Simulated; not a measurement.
Effect of strain tensor (xx, yy, zz, yz, xz, xy) = (−1.49, −0.86, +0.20, +0.55, −0.41, −0.08) % on PbI2

Base system: PbI₂ in the CdI2 type structure (space group P-3m1, No. 164; a = 4.559 Å, c = 6.973 Å). Axes: x lies along a and z along c of the hexagonal cell.

One thing is altered: the symmetric strain tensor [-0.0149 -0.0008 -0.0040; -0.0008 -0.0086 0.0054; -0.0040 0.0054 0.0020]; the atoms relax in the strained cell.

Level of theory: DFT with PBE-D3(BJ), PAW potentials and a 420 eV plane-wave cutoff, no spin-orbit coupling, earlier PAW set. k-mesh 8×8×5 (Γ-centred); smearing 0.05 eV (Fermi–Dirac).

The volume per atom drops by 0.90 Å³ to 40.94 Å³ and the space group becomes P-1 (No. 2) (base: P-3m1 (No. 164)). The shortest interatomic distance drops by 0.015 Å (3.240 Å → 3.225 Å) and the energy goes up by 1.5 meV/atom. The band gap decreases by 0.02 eV to 2.17 eV and the gap character amounts to direct at X, which is the same k-point (0, 0, ½) as A of the base. The electron mass (principal values) changes from 0.23, 0.23, 1.0 mₑ (at A) to 0.22, 0.24, 0.91 mₑ (at X) and the hole mass (principal values) goes from 0.59, 0.74, 0.74 mₑ (at A) to 0.49, 0.57, 0.79 mₑ (at X). The largest internal atomic displacement comes out as 0.033 Å and the stress (xx, yy, zz, yz, xz, xy; compression positive) amounts to (0.52, 0.30, 0.20, -0.12, 0.07, -0.02) GPa.

Final structure:

```xyz
3
Lattice="4.4914 -0.0036 -0.0185 -2.2488 3.9163 0.0308 -0.0282 0.0380 6.9866" Properties=species:S:1:pos:R:3 pbc="T T T"
Pb     0.0000     0.0000     0.0000
I      0.0012     2.5972     1.9279
I      2.2131     1.3535     5.0710
```

With I and Pb present, leaving out spin-orbit coupling can change the band edges. Effective masses come from finite differences of ±0.01 Å⁻¹. Whether these cells are dynamically stable was not tested. Labels are those of the standard path for the cell's own space group.
